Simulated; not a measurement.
Take SiO$_{2}$ in the CdI2 type structure (space group P-3m1, No. 164) as the base.

```
CELL_PARAMETERS angstrom
      2.67012     0.00000     0.00000
     -1.33506     2.31239     0.00000
      0.00000     0.00000     4.50896
ATOMIC_POSITIONS crystal
  Si 0.00000 0.00000 0.00000
  O  0.66667 0.33333 0.20216
  O  0.33333 0.66667 0.79784
```

Computed with an electronic-structure code, PBEsol-D3(BJ), PAW, cutoff 420 eV, spin-orbit coupling left out.

One change was made to it. Results:

| quantity | base | after |
|---|---|---|
| band gap (after the change an upper bound: the valence band rises a little further beside the k-point found) | 6.28 eV | 0.22 eV |
| width of the top valence band | 1.31 eV | 0.97 eV |
| volume per atom | 9.28 Å³ | 14.11 Å³ |

Q: Which of these changes matches the shifts?
(A) O → Te
(B) Si → Pb
(C) Si → Mn

A: B, Si → Pb. For comparison, the band gap in the other runs: Si → Mn gives 0.63 eV; O → Te gives zero.

Spin-orbit coupling is missing from the scalar runs, and it is large for Pb and Te. The base and the substituted structures can be hypothetical phases: each was relaxed in the symmetry of its start and not tested for stability. No Hubbard U is applied, and the spin state is the run's own (MnO2 ferromagnetic); such oxides and halides can in reality be antiferromagnetic insulators. The gap of MnO2 joins edges of opposite spin (a spin-flip gap). Whether a small gap is open or closed can change with the level of theory.
